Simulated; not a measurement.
# Several settings converged on W₂C (P-3m1, 3 atoms in the cell)

```
CELL_PARAMETERS angstrom
      3.06084     0.00000     0.00000
     -1.53042     2.65076     0.00000
      0.00000     0.00000     4.66439
ATOMIC_POSITIONS crystal
  W  0.33333 0.66667 0.74633
  W  0.66667 0.33333 0.25367
  C  0.00000 0.00000 0.00000
```

Base method: LDA (PW92), default PAW files made with PBE (plane waves).

Base settings: basis.ecutwfc = 420 eV; kpoints.mp_grid.grid = 12 12 7; hamiltonian.xc = lda; hamiltonian.pseudopotentials = {kind: paw} (the program's default PAW files); scf.occupations.method = fermi_dirac; scf.occupations.width = 0.1 eV.

Core times come from one kind of shared machine, to one figure; runs under 30 s give none.

**Zone-centre phonons against the cutoff**

In this ladder: phonons.method = dfpt.

The mesh stays at the base's, so the ladder's end is converged at best in this setting alone.

Frequencies are those of the unrelaxed cell, without the LO-TO term of polar crystals.

Only quantities that move along the ladder and can be compared are tabulated.

```tsv
basis.ecutwfc	highest zone-centre frequency (cm⁻¹)	lowest optical frequency (cm⁻¹)	core time / last (rough)
210 eV	652.5	130.8	0.4
250 eV	602.3	119.1	0.4
295 eV	607.4	116.0	0.4
355 eV	613.9	117.2	0.6
420 eV	614.2	117.2	0.6
505 eV	614.3	117.2	1
630 eV	614.4	117.2	1
```

Coarsest basis.ecutwfc that holds the highest zone-centre frequency within 10 cm⁻¹ of the last step, with all finer ones: 295 eV, at about 0.4 of the last step's time; the step before is off by 12 cm⁻¹.

Coarsest basis.ecutwfc that holds the lowest optical frequency within 10 cm⁻¹ of the last step, with all finer ones: 250 eV, at about 0.4 of the last step's time; the step before is off by 14 cm⁻¹.

**Zone-centre phonons against the mesh**

In this ladder: phonons.method = dfpt.

Frequencies are those of the unrelaxed cell, without the LO-TO term of polar crystals.

Only quantities that move along the ladder and can be compared are tabulated.

| kpoints.mp_grid.grid | highest zone-centre frequency (cm⁻¹) | lowest optical frequency (cm⁻¹) | core time / last (rough) |
|---|---|---|---|
| 3 3 2 | 539.5 | 162.0 | – |
| 4 4 3 | 593.7 | 71.5 | – |
| 5 5 3 | 594.6 | 136.2 | – |
| 6 6 4 | 616.8 | 151.0 | – |
| 8 8 5 | 611.2 | 108.6 | 0.03 |
| 10 10 6 | 612.7 | 114.9 | 0.05 |
| 15 15 9 | 613.6 | 124.0 | 0.2 |
| 18 18 11 | 613.8 | 120.2 | 0.4 |
| 23 23 13 | 613.8 | 121.1 | 1 |

Coarsest kpoints.mp_grid.grid that holds the highest zone-centre frequency within 1 cm⁻¹ of the last step, with all finer ones: the base's 12 12 7 (614.2 cm⁻¹, the 420 eV row of the cutoff ladder); 10 10 6 is off by 1.1 cm⁻¹.

Coarsest kpoints.mp_grid.grid that holds the lowest optical frequency within 10 cm⁻¹ of the last step, with all finer ones: 10 10 6, at about 0.05 of the last step's time; the step before is off by 13 cm⁻¹.

Two neighbours can agree and both be off: 4 4 3 and 5 5 3 differ by 0.9 cm⁻¹ in the highest zone-centre frequency, yet lie about 20 and 19 cm⁻¹ from the last step.

**The force threshold of a relaxation**

On W2C (P3m1, 3 atoms in the cell): one atom moved by 0.15 angstrom.

In this ladder: relax = atoms.

The mesh stays at the base's, so the ladder's end is converged at best in this setting alone.

Only quantities that move along the ladder and can be compared are tabulated.

| relax.f_tol | largest force left (eV/Å) | relaxation steps |
|---|---|---|
| 0.2 eV/Å | 0.0081 | 4 |
| 0.1 eV/Å | 0.0083 | 5 |
| 0.05 eV/Å | 0.0084 | 5 |
| 0.03 eV/Å | 0.0085 | 5 |
| 0.02 eV/Å | 0.0085 | 5 |
| 0.01 eV/Å | 0.0086 | 5 |
| 0.005 eV/Å | 0.0001 | 6 |
| 0.002 eV/Å | 0.0001 | 6 |
| 0.001 eV/Å | 0.0001 | 7 |

Coarsest relax.f_tol that holds the largest force left within 0.005 eV/Å of the last step, with all finer ones: 0.005 eV/Å; the step before is off by 0.0085 eV/Å.

On the base run: the starting cell comes from a database of computed structures (which also holds hypothetical and non-ambient phases and stackings), without a prior relaxation at this level. Its lattice was rescaled by up to half a per cent. Spin polarisation is off. In the base run, with a pressure of about -13 GPa the cell is away from its equilibrium volume at this level.

Keys are those of the program.
